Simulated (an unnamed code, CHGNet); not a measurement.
**Zr2Si (I4/mcm, No. 140, 6 atoms in the primitive cell, a and c of the conventional body-centred cell; start mp-1278): properties by level of theory**

```csv
level (code),lattice parameter a (Å),c axis length (Å)
CHGNet-r²SCAN,6.415,5.735
PBEsol (unnamed code),6.552,5.269
PBE-D4 (unnamed code),6.583,5.285
```

Caveats: the relaxation could not lower the start's symmetry, so the cell can be a saddle point above a distorted one (CHGNet-r²SCAN, PBEsol, PBE-D4). The unnamed code's density-functional and Hartree–Fock values are scalar-relativistic unless marked +SOC, with PAW data made under PBE.

Computed values are for the static lattice.

A start named mp-… is a Materials Project structure, which need not be a measured phase.

The unnamed code is a quantum-chemistry and plane-wave program.
